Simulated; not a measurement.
Band structure of GeSe (Pnma, 8 atoms in the cell).

```yaml
crystal:
  lattice:
    - [11.36859, 0.00000, 0.00000]
    - [0.00000, 3.82506, 0.00000]
    - [0.00000, 0.00000, 4.71100]
  atoms:
    - { symbol: Ge, position: [0.12910, 0.25000, 0.11900] }
    - { symbol: Ge, position: [0.87090, 0.75000, 0.88100] }
    - { symbol: Ge, position: [0.37090, 0.75000, 0.61900] }
    - { symbol: Ge, position: [0.62910, 0.25000, 0.38100] }
    - { symbol: Se, position: [0.84928, 0.25000, 0.51547] }
    - { symbol: Se, position: [0.15072, 0.75000, 0.48453] }
    - { symbol: Se, position: [0.65072, 0.75000, 0.01547] }
    - { symbol: Se, position: [0.34928, 0.25000, 0.98453] }
```

Method: PBE (plane waves, PAW).

Settings: basis.ecutwfc = 420 eV; kpoints.mp_grid.grid = 1 3 3; hamiltonian.xc = pbe; hamiltonian.pseudopotentials = {kind: paw} (the program's default PAW files); scf.occupations.method = fixed; kpoints.band_path.npoints = 8.

The starting cell comes from a database of computed structures (which also holds hypothetical and non-ambient phases and stackings), without a prior relaxation at this level. Its lattice was rescaled by a random factor within 2.5 % of one.

Predict the gap along the standard path and the places of the band edges.

The gap along the path is 0.90 eV, direct at Γ to within 0.01 eV.

Levels in eV from the top of the valence band on the path, bands 57 to 64:
| point | 57 | 58 | 59 | 60 | 61 | 62 | 63 | 64 |
|---|---|---|---|---|---|---|---|---|
| Γ | -1.28 | -0.95 | -0.80 | 0.00 | 0.90 | 2.35 | 2.53 | 2.55 |
| X | -1.62 | -1.62 | -1.28 | -1.28 | 1.00 | 1.00 | 1.41 | 1.41 |
| S | -1.76 | -1.76 | -1.32 | -1.32 | 2.81 | 2.81 | 2.93 | 2.93 |
| Y | -0.99 | -0.99 | -0.48 | -0.48 | 1.40 | 1.40 | 1.97 | 1.97 |
| Z | -1.46 | -1.46 | -0.39 | -0.39 | 2.06 | 2.06 | 2.40 | 2.40 |
| U | -1.62 | -1.62 | -1.62 | -1.62 | 1.43 | 1.43 | 1.43 | 1.43 |
| R | -1.33 | -1.33 | -1.33 | -1.33 | 2.59 | 2.59 | 2.59 | 2.59 |
| T | -0.75 | -0.75 | -0.53 | -0.53 | 1.44 | 1.44 | 1.87 | 1.87 |

Keys are those of the program.
